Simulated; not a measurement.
# LiF, response to strain

Start from LiF in the rock salt structure (space group Fm-3m, No. 225).

```
LiF
1.0
    0.00000     2.03401     2.03401
    2.03401     0.00000     2.03401
    2.03401     2.03401     0.00000
Li F
1 1
Cartesian
  0.00000   0.00000   0.00000
  2.03401   2.03401   2.03401
```

Cartesian axes are those of the cell as printed.

Strains are applied to the cell and any free atomic positions relax.

The values are results of PBE (PAW, spin-orbit coupling left out), not measurements.

Notes on the quantities. energy relative to the base: free energy F; pressure: mean of the normal stresses, compression positive.

```csv
case,band gap,energy relative to the base,pressure
base,8.83 eV,0 meV/atom,0.00 GPa
tensor shear ε_xy = +1.71 %,8.74 eV,+1.9 meV/atom,0.03 GPa
tensor shear ε_xy = +1.14 %,8.77 eV,+0.8 meV/atom,0.01 GPa
tensor shear ε_xy = +0.57 %,8.80 eV,+0.2 meV/atom,0.00 GPa
tensor shear ε_xy = +2.00 %,8.72 eV,+2.5 meV/atom,0.04 GPa
tensor shear ε_xy = +0.29 %,8.81 eV,0.0 meV/atom,0.00 GPa
tensor shear ε_xy = +0.86 %,8.78 eV,+0.5 meV/atom,0.01 GPa
tensor shear ε_xy = +1.43 %,8.75 eV,+1.3 meV/atom,0.02 GPa
```

Gaps are Kohn–Sham eigenvalue differences; semilocal functionals usually give less than the measured gap. Whether these cells are dynamically stable was not tested.
